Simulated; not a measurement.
## A computed series for CoBi: element substitutions

Start from CoBi in the CsCl type structure (space group Pm-3m, No. 221; a = 3.3696 Å; ferromagnetic).

Each row replaces one element on all its sites; cell and atoms are relaxed.

Level of theory: PBE, spin-orbit coupling left out.

Candidates:
(a) Bi → H
(b) Co → Ru
(c) Bi → Fe

For the base:

Lattice parameter a: 3.370 Å

**Question.** Order them by lattice parameter a, lowest first.

**Answer.** (a) Bi → H (2.406 Å), (c) Bi → Fe (2.845 Å), (b) Co → Ru (3.395 Å)

Magnetic state unchecked against other starts. A substituted structure can be a hypothetical phase: it was relaxed in the symmetry of its start and not tested for stability. No spin polarisation for BiRu. The base is a generated model structure; CoBi need not exist in this form.
